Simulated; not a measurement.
A structure of InSe on InSe (facing atoms over hollows or bridges) off equilibrium:

```yaml
crystal:
  lattice:
    - [4.02908, 0.00000, 0.00000]
    - [-2.01454, 3.48929, 0.00000]
    - [0.00000, 0.00000, 31.86000]
  atoms:
    - { symbol: Se, position: [0.66667, 0.33333, 0.28249] }
    - { symbol: In, position: [0.33333, 0.66667, 0.32266] }
    - { symbol: In, position: [0.33333, 0.66667, 0.41117] }
    - { symbol: Se, position: [0.66667, 0.33333, 0.45135] }
    - { symbol: Se, position: [0.00000, 0.00000, 0.54865] }
    - { symbol: In, position: [0.33333, 0.66667, 0.58883] }
    - { symbol: In, position: [0.33333, 0.66667, 0.67734] }
    - { symbol: Se, position: [0.00000, 0.00000, 0.71751] }
```

All values below come from PBE (plane waves to 420 eV, PAW). Spin–orbit coupling is left out. Its k-point mesh 9×9×1, Fermi–Dirac width 0.01 eV. A dipole correction is on.

Task: What forces act on the atoms (eV/Å, in the order given)?

Result: 
| atom | Fx | Fy | Fz |
|---|---|---|---|
| Se1 | 0.000 | 0.000 | -0.160 |
| In2 | 0.000 | 0.000 | 0.141 |
| In3 | 0.000 | 0.000 | -0.169 |
| Se4 | 0.000 | 0.000 | 0.085 |
| Se5 | 0.000 | 0.000 | -0.084 |
| In6 | 0.000 | 0.000 | 0.168 |
| In7 | 0.000 | 0.000 | -0.141 |
| Se8 | 0.000 | 0.000 | 0.161 |
